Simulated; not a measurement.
# HfO2, point defects

Consider an 18-atom supercell of HfO₂ in the fluorite structure (space group Fm-3m, No. 225; a = 5.098 Å) at its relaxed geometry.

One neutral defect a cell, atoms relaxed at fixed cell.

All numbers come from PBE (PAW; 420 eV plane waves; spin-orbit coupling left out).

| case | gap of the supercell | total moment of the cell | pressure | largest displacement of a host atom from its site in the perfect cell |
|---|---|---|---|---|
| perfect supercell | 3.75 eV | – | 0.0 GPa | – |
| H interstitial (started 2.21 Å from the nearest host atom) | 1.55 eV | 1.0 μB | 1.9 GPa | 0.04 Å |
| Li interstitial (started 1.78 Å from the nearest host atom) | zero | 0.0 μB | 6.3 GPa | 0.19 Å |
| O interstitial (started 1.78 Å from the nearest host atom) | 3.08 eV | 0.0 μB | 13.4 GPa | 0.70 Å |

The magnetic state is the one reached from the starting moments; the real material's order can differ, and small cells can't hold many antiferromagnetic ones. In so small a cell the defect repeats every few ångströms: this is an ordered compound, not a dilute defect. The mesh was chosen for an insulator and is coarse for the gapless case. Spin-orbit coupling, missing from the scalar runs, can matter with Hf. Seeded moments were not kept for Li interstitial (started 1.78 Å from the nearest host atom) and O interstitial (started 1.78 Å from the nearest host atom). A gap here joins edges of opposite spin (a spin-flip gap). This is not the structure that HfO2 has at room temperature and ambient pressure.
